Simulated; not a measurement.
Data:

```xyz
2
Lattice="-0.0181 2.7085 2.7406 2.7085 -0.0181 2.7406 2.6905 2.6905 0.0000" Properties=species:S:1:pos:R:3 pbc="T T T"
Ga     0.0000     0.0000    -0.0049
P      1.3452     1.3452     1.3752
```

The numbers are results of r2SCAN with spin-orbit coupling, rigid bands (plane waves, PAW), not measurements. Condition of this run: uniaxial stress along [110] of 2 GPa (compression positive) (the target of the relaxation). Cell: cell and atoms relaxed with r2SCAN, then loaded as said.

Problem. What conductivity effective mass do dilute holes have at 300 K?

Solution. 0.31 (x), 0.31 (y), 0.46 (z) mₑ, from the diagonal of the conductivity tensor along the cubic axes. The in-plane mass isn't isotropic: the tensor has a large positive xy part, so holes are much lighter along the stress axis [110] than along [1-10].

Problem. Predict the electron conductivity mass (n e² τ/σ) at 300 K, by direction if it differs.

Solution. 0.40 (x), 0.40 (y), 0.25 (z) mₑ.

Problem. And the band gap?

Solution. 1.71 eV at this level; semilocal functionals usually fall short of the measured gap.

Rigid bands, one relaxation time for all states, no polarons.
